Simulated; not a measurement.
Consider SiC in the wurtzite structure (space group P6_3mc, No. 186; a = 3.076 Å, c = 5.048 Å).

Perturbation: a hydrostatic pressure of 1.5 GPa.

Levels (PAW): PBEsol (420 eV, no spin-orbit coupling); PBEsol+SOC (420 eV, noncollinear with spin-orbit coupling).

The geometry is relaxed with PBEsol.

| Item | Value |
|---|---|
| PBEsol valence-band top at Γ | 0.00, 0.00, -0.11 eV |
| PBEsol lowest conduction level above the VBM at special points | K 2.11 eV; M 2.67 eV; L 3.19 eV; Γ 4.79 eV |
| PBEsol gap character | indirect, Γ → K |
| PBEsol electron mass | 0.26 mₑ along c, 0.43 mₑ across (at K) |

Task: Predict the valence-band top at Γ, lowest conduction level above the VBM at special points, gap character and electron mass from PBEsol+SOC.

Result: The valence-band top at Γ (three highest Kramers pairs, from the VBM) goes from 0.00, 0.00, -0.11 eV to 0.00, -0.01, -0.12 eV; the lowest conduction level above the VBM at special points changes from K 2.11 eV; M 2.67 eV; L 3.19 eV; Γ 4.79 eV to K 2.11 eV; M 2.66 eV; L 3.19 eV; Γ 4.78 eV; the gap character is still indirect, Γ → K; the electron mass remains 0.26 mₑ along c, 0.43 mₑ across (at K).

Single points use the geometry relaxed with PBEsol. Differences between runs with and without spin-orbit coupling are approximate. Load acts through the strain it causes; cell and atoms are relaxed under it. Masses are band curvatures over ±0.01 Å⁻¹ around the edge. No phonon test of stability was made.
